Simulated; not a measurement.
Level of theory: PBE (plane waves to 420 eV, PAW).

Planar average of the electrostatic potential across the slab, in eV from the Fermi level, for N on the 1x1 (111) surface of fcc Pt, one in a 1x1 cell, started at the site 'bridge Pt-Pt (span 2.8 Å)':

(z (Å), V (eV)): (5.20, 5.68); (5.49, 5.68); (5.78, 5.68); (6.07, 5.68); (6.36, 5.68); (6.64, 5.67); (6.93, 5.64); (7.22, 5.59); (7.51, 5.47); (7.80, 5.19); (8.09, 4.55); (8.38, 3.06); (8.67, -0.69); (8.96, -9.42); (9.24, -18.80); (9.53, -23.28); (9.82, -20.44); (10.11, -11.95); (10.40, -2.94); (10.69, 0.29); (10.98, -2.06); (11.27, -10.44); (11.56, -19.44); (11.84, -23.54); (12.13, -20.48); (12.42, -11.96); (12.71, -3.09); (13.00, 0.06); (13.29, -2.19); (13.58, -10.47); (13.87, -19.46); (14.16, -23.60); (14.44, -20.57); (14.73, -12.06); (15.02, -3.11); (15.31, 0.14); (15.60, -1.68); (15.89, -9.50); (16.18, -19.26); (16.47, -24.61); (16.76, -23.45); (17.04, -17.26); (17.33, -12.27); (17.62, -10.36); (17.91, -6.34); (18.20, 0.50); (18.49, 5.01); (18.78, 6.28); (19.07, 6.75); (19.36, 6.92); (19.64, 6.98); (19.93, 7.00); (20.22, 7.01); (20.51, 7.01); (20.80, 7.01); (21.09, 7.02); (21.38, 7.02); (21.67, 7.02); (21.96, 7.02)

Set-up: 5 atoms, 6.9 Å thick at the start under the adsorbate (thin: gaps and levels are the slab's own); mesh 12x12x1; 0.1 eV smearing; dipole correction on; 2 atoms held, the rest relaxed; start symmetry kept, larger cells not searched; no spin, no spin-orbit, no U, no dispersion correction. At the end it is bonded to 3 Pt. In PBE it is, or lies within 0.03 eV of, the lowest of the starts that converged.

**Question.** The surface cell has an area of 6.82 Å². What dipole along the normal does the step between the two vacuum levels imply?

**Answer.** the top vacuum level lies 1.33 eV above the bottom one; p = −ε₀ A ΔV (ε₀ = 0.005526 e/(V·Å)) gives -0.05 e·Å a cell.
